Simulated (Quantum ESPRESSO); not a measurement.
# Short convergence ladders for SnTe (I4mm, 2 atoms in the cell)

```yaml
crystal:
  lattice:
    - [0.00000, 3.14420, 3.14420]
    - [3.14420, 0.00000, 3.14420]
    - [3.14420, 3.14420, 0.00000]
  atoms:
    - { symbol: Sn, position: [0.00795, 0.00795, 0.99205] }
    - { symbol: Te, position: [0.50000, 0.50000, 0.50000] }
```

Base method: PBEsol, PseudoDojo standard norm-conserving (PBESOL) pseudopotentials (plane waves; Quantum ESPRESSO).

Base settings: ecutwfc = 85 Ry; occupations = smearing; smearing = fd; degauss = 0.000734986 Ry; potentials = {Sn: Sn.upf, Te: Te.upf}; K_POINTS = automatic 4 4 4 0 0 0; conv_thr = 1e-11 Ry; mixing_beta = 0.5.

The count of work is k-points × plane waves × bands × iterations; it is no time. 

**Shifted k-point meshes**

These shifted meshes hold neither Γ nor L. Rock-salt SnTe has its band edges at or near L, so the gap read on them is too wide and falls as the mesh gets finer; it is not converged even at the last step.

Only quantities that move along the ladder and can be compared are tabulated.

```csv
K_POINTS,free energy less the last step's (meV/atom),pressure (GPa),largest difference of a force vector from the last step's (eV/Å),gap on the mesh (eV),count of work / last
automatic 2 2 2 1 1 1,-323.08,-1.55,0.072,2.557,0.0040
automatic 4 4 4 1 1 1,0.54,0.21,0.010,0.764,0.027
automatic 6 6 6 1 1 1,-0.40,-0.05,0.000,0.586,0.086
automatic 8 8 8 1 1 1,-0.65,-0.03,0.001,0.431,0.20
automatic 10 10 10 1 1 1,-0.11,-0.01,0.000,0.341,0.37
automatic 12 12 12 1 1 1,-0.01,-0.01,0.000,0.288,0.64
automatic 14 14 14 1 1 1,0.00,-0.01,0.000,0.245,1.0
```

Coarsest K_POINTS that holds the forces within 0.02 eV/Å of the last step, with all finer ones: automatic 4 4 4 1 1 1, at 0.027 of the last step's count of work; the step before is off by 0.072 eV/Å.

Coarsest K_POINTS that holds the pressure within 0.5 GPa of the last step, with all finer ones: automatic 4 4 4 1 1 1, at 0.027 of the last step's count of work; the step before is off by 1.5 GPa.

**The SCF threshold**

The mesh stays at the base's, so the ladder's end is converged at best in this setting alone.

Only quantities that move along the ladder and can be compared are tabulated.

| conv_thr | free energy less the last step's (meV/atom) | pressure (GPa) | largest difference of a force vector from the last step's (eV/Å) | count of work / last |
|---|---|---|---|---|
| 0.0073 Ry | 1.68 | -4.09 | 0.349 | 0.17 |
| 0.00073 Ry | 0.09 | -1.08 | 0.136 | 0.25 |
| 7.3e-05 Ry | 0.02 | -0.37 | 0.024 | 0.33 |
| 7.3e-07 Ry | 0.00 | -0.65 | 0.033 | 0.42 |
| 7.3e-09 Ry | 0.00 | -0.70 | 0.002 | 0.58 |
| 1e-11 Ry | 0.00 | -0.70 | 0.000 | 0.83 |
| 7.3e-12 Ry | 0.00 | -0.70 | 0.000 | 0.83 |
| 7.3e-14 Ry | 0.00 | -0.70 | 0.000 | 1.0 |

Coarsest conv_thr that holds the pressure within 1 GPa of the last step, with all finer ones: 0.00073 Ry, at 0.25 of the last step's count of work; the step before is off by 3.4 GPa.

Coarsest conv_thr that holds the free energy within 1 meV/atom of the last step, with all finer ones: 0.00073 Ry, at 0.25 of the last step's count of work; the step before is off by 1.7 meV/atom.

Coarsest conv_thr that holds the forces within 0.02 eV/Å of the last step, with all finer ones: 7.3e-09 Ry; the step before is off by 0.033 eV/Å.

On the base run: the starting cell has typed, rounded lattice constants, without a prior relaxation at this level. Its lattice was rescaled by up to half a per cent. One atom was moved a little off its site on purpose. Spin-orbit coupling is off.
